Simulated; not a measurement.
The reference is ZnS in the zinc blende structure (space group F-43m, No. 216; a = 5.443 Å). Axes: x, y, z lie along the cube axes.

Computed with PBE, no spin-orbit coupling.

Strains are applied to the cell and any free atomic positions relax.

One change was made to it. Results:

The band gap increases by 0.04 eV, from 2.02 eV to 2.06 eV; the energy rises by 2.5 meV/atom.

Problem. Which change produced these results?
A) uniaxial strain ε_zz = −2.00 %
B) uniaxial strain ε_zz = +3.00 %
C) uniaxial strain ε_zz = −2.50 %
D) uniaxial strain ε_zz = −1.00 %
E) uniaxial strain ε_zz = +1.00 %

Solution. A, uniaxial strain ε_zz = −2.00 %. For comparison, the energy relative to the base in the other runs: uniaxial strain ε_zz = +1.00 % gives +0.6 meV/atom; uniaxial strain ε_zz = +3.00 % gives +5.3 meV/atom; uniaxial strain ε_zz = −2.50 % gives +3.9 meV/atom; uniaxial strain ε_zz = −1.00 % gives +0.6 meV/atom.

No phonon test of stability was made.
